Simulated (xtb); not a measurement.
xtb 6.7.1, GFN2-xTB: Ca(amdMe)(nacnac)(NH3)2, 46 atoms. The geometry is a generated start, not checked to be a minimum at this level.

```
Quantity                                                                                                        Value
------------------------  -------------------------------------------------------------------------------------------
method                                                                                                       GFN2-xTB
--acc                                                                                                     1 (default)
--etemp (K)                                                                                             300 (default)
detailed input (--input)  none: ANC optimiser, Lindh (1995) Hessian, microcycle=20, maxdispl=1.0, hlow=0.01 (default)
basis functions                                                                                                   106
valence electrons                                                                                                 104
```

The structure is relaxed from this start with --opt LEVEL for the levels crude, sloppy, loose, lax, normal, tight, vtight, extreme, once each. Up to the end of the extreme run atoms move by at most 0.70 Å along an axis.

Problem. Choose the cheapest level whose final energy lies within 1 meV of that of extreme.

Solution. vtight: 68 cycles against 69, ending 0.00099 meV above.

```
level    cycles  energy above the extreme run (meV)  gradient norm (eV/Å)
-------  ------  ----------------------------------  --------------------
crude         1                                  19                  0.16
sloppy        1                                  19                  0.16
loose         1                                  19                  0.16
lax          13                                 7.8                 0.051
normal       28                                 3.1                 0.021
tight        44                                 1.8                0.0047
vtight       68                          under 0.01                0.0038
extreme      69                                   —                0.0011
```
